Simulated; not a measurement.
## Planar faults of Cd

In-plane lattice held at the perfect crystal's; energies per fault against the perfect crystal. Materials are held in the type named, stable or not. Heights were relaxed only to a stress of 0.03 GPa: cells at 0.00 met this at the starting height and never moved, so excess heights near 0.01 Å aren't resolved.

These are PBE (plane waves to 420 eV, PAW) values and carry that method's errors. No spin–orbit coupling.

```
fault                  layers in the cell  energy (mJ/m²)  excess height (Å)
---------------------  ------------------  --------------  -----------------
extrinsic fault in 3C                  10              30              +0.07
E fault in 2H                          11      (withheld)               0.00
I1 fault in 2H                         12              15              +0.01
I2 fault in 2H                         14              30               0.00
intrinsic fault in 3C                   8               0               0.00
twin boundary in 3C                    12              15              +0.04
```

Task: Some entries are withheld; supply them.

Result: 
- E fault in 2H, energy (mJ/m²): 40
